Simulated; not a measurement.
# Pressure series in Li2O

The reference is Li$_{2}$O in the anti-CdI2 type structure (space group P-3m1, No. 164; a = 3.0530 Å, c = 3.4599 Å).

Cell and atoms are relaxed at each pressure.

Calculations: plane-wave PAW DFT at the PBE-D3(BJ) level (unnamed code 420 eV), scalar-relativistic without spin-orbit coupling.

Notes on the quantities. electron mass: principal values.

| change | electron mass | band gap | width of the top valence band |
|---|---|---|---|
| base | 0.25, 0.90, 0.90 mₑ | 2.57 eV | 1.37 eV |
| P = −2 GPa | 0.26, 0.87, 0.87 mₑ | 2.10 eV | 1.09 eV |
| P = −1 GPa | – | 2.37 eV | 1.25 eV |
| P = 3 GPa | 0.26, 0.95, 0.95 mₑ | 3.07 eV | 1.64 eV |
| P = 7 GPa | – | 3.50 eV | 2.04 eV |
| P = 15 GPa | 0.29, 1.1, 1.1 mₑ | 4.20 eV | 2.64 eV |
| P = 30 GPa | 0.42, 0.57, 0.78 mₑ | 4.61 eV | 3.25 eV |
| P = 50 GPa | 0.38, 0.57, 0.82 mₑ | 4.78 eV | 3.86 eV |
| P = 75 GPa | 0.36, 0.57, 0.88 mₑ | 5.06 eV | 4.45 eV |
| P = 100 GPa | 0.34, 0.58, 0.96 mₑ | 5.37 eV | 4.95 eV |

Effective masses come from finite differences of ±0.01 Å⁻¹. At 15 GPa the conduction-band minimum lies at Γ, where symmetry makes two of the masses equal. From 30 GPa on all three differ, so the minimum has moved away from Γ, and the masses on the two sides of this jump belong to different valleys. Relaxations keep the symmetry of their start, so a distortion to a lower symmetry or another phase is not found. So far from ambient conditions the real material may have changed phase. The base is a generated model structure; Li2O need not exist in this form.
